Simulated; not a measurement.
Base system: Na3Sb (space group P6_3/mmc, No. 194).

```yaml
crystal:
  lattice:
    - [5.31225, 0.00000, 0.00000]
    - [-2.65612, 4.60054, 0.00000]
    - [0.00000, 0.00000, 9.45285]
  atoms:
    - { symbol: Sb, position: [0.33333, 0.66667, 0.25000] }
    - { symbol: Sb, position: [0.66667, 0.33333, 0.75000] }
    - { symbol: Na, position: [0.00000, 0.00000, 0.25000] }
    - { symbol: Na, position: [0.00000, 0.00000, 0.75000] }
    - { symbol: Na, position: [0.33333, 0.66667, 0.58243] }
    - { symbol: Na, position: [0.66667, 0.33333, 0.08243] }
    - { symbol: Na, position: [0.33333, 0.66667, 0.91757] }
    - { symbol: Na, position: [0.66667, 0.33333, 0.41757] }
```

Cartesian axes are those of the cell as printed.

The values are results of plane-wave PAW DFT at the PBEsol level (unnamed code 420 eV), without spin-orbit coupling, not measurements.

Modification: uniaxial strain ε_xx = −3.00 %, all other strain components held at zero; the atoms relax in the strained cell.

**Question.** Predict the stress tensor and what it implies for the stiffness.

**Answer.** Stress of the strained cell less that of the base (GPa, compression positive):
```
   1.44    0.00    0.00
   0.00    0.53    0.00
   0.00    0.00    0.17
```

Then −Δσ_ii/ε with ε = -0.0300 gives secant stiffness values (nonlinear terms included at this strain): C11 ≈ 48 GPa and C12 ≈ 18 GPa.

Stability against distortions was not tested.
